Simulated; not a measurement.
The parent structure is BN in the h-BN type structure (space group P6_3/mmc, No. 194; layered, stacked along the Cartesian z axis).

```
BN
1.0
    2.49985     0.00000     0.00000
   -1.24992     2.16493     0.00000
    0.00000     0.00000     6.41293
B N
2 2
Direct
  0.33333   0.66667   0.25000
  0.66667   0.33333   0.75000
  0.33333   0.66667   0.75000
  0.66667   0.33333   0.25000
```

Computed with plane-wave PAW DFT at the PBEsol-D3(BJ) level (unnamed code 420 eV), no spin-orbit coupling, earlier PAW set.

For the base:

| Quantity | Result |
|---|---|
| Band gap | 4.08 eV |
| Shortest interatomic distance | 2.727 bohr |
| Gap character | indirect, k = (0.267, 1/3, 0) in the run's primitive reciprocal basis → M |

Now apply this change: cell and atoms relaxed at a pressure of 45 GPa.

**Question.** Estimate the effect on the band gap.

**Answer.** The band gap falls by 0.54 eV to 3.54 eV.

**Question.** Estimate the effect on the shortest interatomic distance.

**Answer.** The shortest interatomic distance shrinks by 0.057 bohr to 2.670 bohr.

**Question.** What does the calculation give for the gap character after the change?

**Answer.** The gap character becomes indirect, K–Γ (39 % along) → L–M (38 % along) (base: indirect, k = (0.267, 1/3, 0) in the run's primitive reciprocal basis → M).

At 45 GPa the ratio c/a lies over 15 % below the base's, so the cell there is far from its starting form. Load acts through the strain it causes; cell and atoms are relaxed under it. Whether these cells are dynamically stable was not tested. Competing high-pressure phases were not computed.
